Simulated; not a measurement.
**Effect of pressure 15 GPa on MoS2**

Take MoS2 in the 3R-MoS2 type structure (space group R3m, No. 160; a = 3.116 Å, c = 17.356 Å (hexagonal axes); layered, stacked along the Cartesian z axis) as the base.

Now apply this change: cell and atoms relaxed at a pressure of 15 GPa.

Method: Kohn–Sham DFT with the PBEsol-D3(BJ) functional, run with PAW and 420 eV plane waves, spin-orbit coupling left out. Γ-centred 12×12×12 mesh, Fermi–Dirac width 0.05 eV.

The volume per atom decreases by 2.01 Å³, from 16.21 Å³ to 14.20 Å³ and the density increases by 0.77 g/cm³, from 5.47 g/cm³ to 6.24 g/cm³. The lattice parameter a drops by 0.0891 Å, from 3.116 Å to 3.026 Å and the c/a ratio drops by 0.247, from 5.571 to 5.324. The shortest interatomic distance shrinks by 0.039 Å, from 2.380 Å to 2.341 Å and the band gap goes from 0.50 eV to zero.

Cost of the whole job for the changed cell (relaxation, final SCF and bands): about 50 core-seconds (a rough figure).

The mesh was chosen for an insulator and is coarse for the gapless case. Load acts through the strain it causes; cell and atoms are relaxed under it. No phonon test of stability was made. No other phases were tried under pressure. All final runs are without spin polarisation. The zero or small gap of MoS2 under pressure 15 GPa can change with the level of theory.
